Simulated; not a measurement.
Structure of amorphous Cu10Ni10Pd10Pt10P10 (periodic cell):

```
CELL_PARAMETERS angstrom
      8.82600     0.11492    -0.20948
      0.11492     8.51281     0.19246
     -0.20948     0.19246     9.14557
ATOMIC_POSITIONS crystal
  Cu 0.41830 0.31937 0.00849
  Cu 0.61037 0.29690 0.21460
  Cu 0.20405 0.95800 0.53293
  Cu 0.99332 0.85275 0.37399
  Cu 0.68455 0.55992 0.73349
  Cu 0.34296 0.27966 0.32058
  Cu 0.88081 0.36138 0.17469
  Cu 0.84625 0.80370 0.90708
  Cu 0.43922 0.55896 0.86520
  Cu 0.50247 0.29383 0.74856
  Ni 0.33881 0.80250 0.00387
  Ni 0.58358 0.79060 0.22672
  Ni 0.13257 0.42993 0.44339
  Ni 0.37626 0.51362 0.59117
  Ni 0.05860 0.19428 0.61788
  Ni 0.16321 0.34247 0.10356
  Ni 0.63049 0.82784 0.49408
  Ni 0.26004 0.70658 0.40637
  Ni 0.87178 0.77171 0.62632
  Ni 0.93205 0.47219 0.63364
  Pd 0.40100 0.54720 0.19933
  Pd 0.67321 0.01297 0.76470
  Pd 0.52353 0.03925 0.02813
  Pd 0.99470 0.16612 0.91073
  Pd 0.63905 0.36903 0.50075
  Pd 0.29348 0.06733 0.80466
  Pd 0.07587 0.90028 0.08923
  Pd 0.94322 0.51353 0.91587
  Pd 0.71230 0.28953 0.93907
  Pd 0.80026 0.60442 0.37795
  Pt 0.12565 0.77718 0.78901
  Pt 0.81555 0.06807 0.50248
  Pt 0.06545 0.15286 0.31653
  Pt 0.06111 0.60202 0.20391
  Pt 0.33231 0.96862 0.27104
  Pt 0.80432 0.05041 0.16199
  Pt 0.19718 0.39866 0.79907
  Pt 0.42993 0.79397 0.67752
  Pt 0.67923 0.58322 0.04516
  Pt 0.47389 0.09285 0.52874
  P  0.51916 0.61787 0.42409
  P  0.55986 0.80286 0.90196
  P  0.60125 0.02747 0.31839
  P  0.89799 0.32386 0.43797
  P  0.24185 0.10575 0.05381
  P  0.83804 0.76917 0.16480
  P  0.20293 0.58417 0.99362
  P  0.08671 0.65850 0.56099
  P  0.94183 0.99366 0.73103
  P  0.29011 0.27359 0.58723
```

Computed with PBE, scalar-relativistic without spin-orbit coupling (plane waves to 420 eV, PAW). Neutral PBE cell, which sets pressure and energy: sampling: a 2×2×2 Γ-centred mesh; Fermi-Dirac width 0.1 eV; no spin polarisation.

It comes from a melt-quench run on a machine-learned potential (CHGNet), relaxed afterwards by DFT. The hot cell started wider than the set density and was brought back towards it in steps. It is the lowest in DFT energy of 3 quenches. It is a model cell: composition and starting density were chosen by hand, and all elements were melted together. No dispersion term was used. Its density started from a set value of 11.41 and ended at 11.00 g/cm³. The simulated quench (nominally 140 K/ps over its main leg) is rapid and tends to freeze in more defects than a deposited or slowly cooled glass has. Values belong to this one cell and scatter from quench to quench. Volume and shape were free in the relaxation.

Q: Give the residual pressure left after the relaxation and the spacing of the highest filled and lowest empty levels.

A: 
| Item | Result |
|---|---|
| Residual pressure on a 2×2×2 Γ-centred mesh | 0.09 GPa |
| Largest force and stress component on that mesh (the relaxation ran on one k-point at (1/4, 1/4, 1/4)) | 0.24 eV/Å and 0.4 GPa |
| Gap on a 2×2×2 Γ-centred mesh (PBE) | none: filled and empty bands overlap (a metal) |

Neighbours within Cu-Cu 3.20 Å, Cu-Ni 2.84 Å, Cu-Pd 3.34 Å, Cu-Pt 3.10 Å, Cu-P 2.66 Å, Ni-Ni 3.06 Å, Ni-Pd 3.16 Å, Ni-Pt 3.20 Å, Ni-P 2.56 Å, Pd-Pd 3.16 Å, Pd-Pt 3.34 Å, Pd-P 2.84 Å, Pt-Pt 3.36 Å, Pt-P 2.70 Å, P-P 2.57 Å count as bonded.
